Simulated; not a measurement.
SnO2, element substitutions

Start from SnO$_{2}$ in the rutile structure (space group P4_2/mnm, No. 136).

```yaml
crystal:
  lattice:
    - [4.76854, 0.00000, 0.00000]
    - [0.00000, 4.76854, 0.00000]
    - [0.00000, 0.00000, 3.21140]
  atoms:
    - { symbol: Sn, position: [0.00000, 0.00000, 0.00000] }
    - { symbol: Sn, position: [0.50000, 0.50000, 0.50000] }
    - { symbol: O, position: [0.30630, 0.30630, 0.00000] }
    - { symbol: O, position: [0.80630, 0.19370, 0.50000] }
    - { symbol: O, position: [0.19370, 0.80630, 0.50000] }
    - { symbol: O, position: [0.69370, 0.69370, 0.00000] }
```

Each row replaces one element on all its sites; cell and atoms are relaxed.

Levels (PAW, earlier PAW set): PBEsol (420 eV, no spin-orbit coupling); r2SCAN (500 eV, no spin-orbit coupling); PBEsol+SOC (420 eV, with spin-orbit coupling).

Band gaps by level, all at the geometries relaxed with PBEsol:

| case | PBEsol | r2SCAN | PBEsol+SOC |
|---|---|---|---|
| base | 0.92 eV | 1.70 eV | 0.93 eV |
| Sn → Pb | zero | zero | zero |
| Sn → Cd | zero | zero | zero |

Single points use the geometry relaxed with PBEsol. Differences between runs with and without spin-orbit coupling are approximate. Spin-orbit coupling, missing from the scalar runs, can matter with Pb. No phonon test of stability was made. As relaxed here, CdO2 is a hypothetical phase, not in the database extracts checked. The runs without spin-orbit coupling are not spin-polarised. Gaps under 0.05 eV, about the width of the smearing, are given as zero. A zero or small gap of PbO2 can be the functional's error rather than a property of the material.
